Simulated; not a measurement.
**WS2, response to strain**

Start from WS₂ (space group P6_3/mmc, No. 194; layered, stacked along the Cartesian z axis).

```xyz
6
Lattice="3.1147 0.0000 0.0000 -1.5574 2.6974 0.0000 0.0000 0.0000 11.7724" Properties=species:S:1:pos:R:3 pbc="T T T"
W      1.5574     0.8991     2.9431
W      0.0000     1.7983     8.8293
S      1.5574     0.8991    10.4014
S      0.0000     1.7983     4.5152
S      0.0000     1.7983     1.3709
S      1.5574     0.8991     7.2571
```

Strains are applied to the cell and any free atomic positions relax.

Calculations: PBEsol-D3(BJ), spin-orbit coupling left out.

Candidates:
(a) isotropic strain +2.40 %
(b) isotropic strain +0.60 %
(c) isotropic strain +1.20 %

Notes on the quantities. energy relative to the base: free energy F.

### Question
Order them by energy relative to the base, highest first.

### Answer
(a) isotropic strain +2.40 % (+23 meV/atom), (c) isotropic strain +1.20 % (+5.9 meV/atom), (b) isotropic strain +0.60 % (+1.5 meV/atom)

Whether these cells are dynamically stable was not tested.
